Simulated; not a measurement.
Base system: BN in the zinc blende structure (space group F-43m, No. 216).

```xyz
2
Lattice="0.0000 1.8124 1.8124 1.8124 0.0000 1.8124 1.8124 1.8124 0.0000" Properties=species:S:1:pos:R:3 pbc="T T T"
N      2.7185     2.7185     2.7185
B      0.0000     0.0000     0.0000
```

Cartesian axes are those of the cell as printed.

The values are results of PBE, PAW, 420 eV (no SOC), not measurements.

For the base:

The band gap comes out as 4.46 eV.

It is then changed as follows: tensile biaxial strain of 1.56 % in the plane normal to [001], as in epitaxy on a mismatched substrate; the out-of-plane cell vector and the atoms relax.

**Question.** What does the calculation give for the band gap after the change?

**Answer.** The band gap falls by 0.41 eV, from 4.46 eV to 4.05 eV.

**Question.** Predict the new in-plane stress.

**Answer.** The mean in-plane stress (compression positive) is -12.9 GPa.

**Question.** How does this affect the out-of-plane strain?

**Answer.** The out-of-plane strain comes out as -0.68 %.

Stability against distortions was not tested.
